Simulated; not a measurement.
Band offset of CsPbCl3/CsPbBr3 (001) on CsPbBr3 by the potential line-up, from a (001) superlattice of 4 unit cells of CsPbCl3 and 4 of CsPbBr3 (both in the cubic perovskite type), in-plane lattice that of CsPbBr3 strained by -2 %; the cell holds Cs8Cl12Pb8Br12 (CsPbCl3 and CsPbBr3 held in this type, which need not be the stable form; untilted, as the cell's symmetry holds it, where a distortion can lie lower). Offsets are the edge of CsPbBr3 less that of CsPbCl3.

Methods: PBE (plane waves to 420 eV, PAW); HSE06 (plane waves to 420 eV, PAW). Geometries and values that name no level are of the first. No spin–orbit coupling; in lead halide perovskites it strongly lowers the conduction edge (Pb 6p) and narrows the gap, in both materials alike, so the single edges and gaps here are far more affected than the offsets. Its k-point mesh 4×4×1, Fermi–Dirac width 0.01 eV. HSE06 ran on meshes of its own (4×4×4, 4×4×3); its edges and gaps are taken over the mesh and over extra points off it, mostly where PBE has its edges.

```json
[
 {"quantity (eV)": "valence edge over the bulk's mean potential (HSE06)", "CsPbCl3": "-0.703", "CsPbBr3": "0.616"},
 {"quantity (eV)": "conduction edge over the same (HSE06)", "CsPbCl3": "2.309", "CsPbBr3": "2.729"}
]
```

In the superlattice the mean electrostatic potential energy in CsPbBr3 lies -0.701 eV against that in CsPbCl3 (PBE).

Work out the offsets and the type of alignment.

Valence: 0.616 − (-0.703) + (-0.701) = +0.62 eV. Conduction: 2.729 − (2.309) + (-0.701) = -0.28 eV. The junction is type I (straddling).
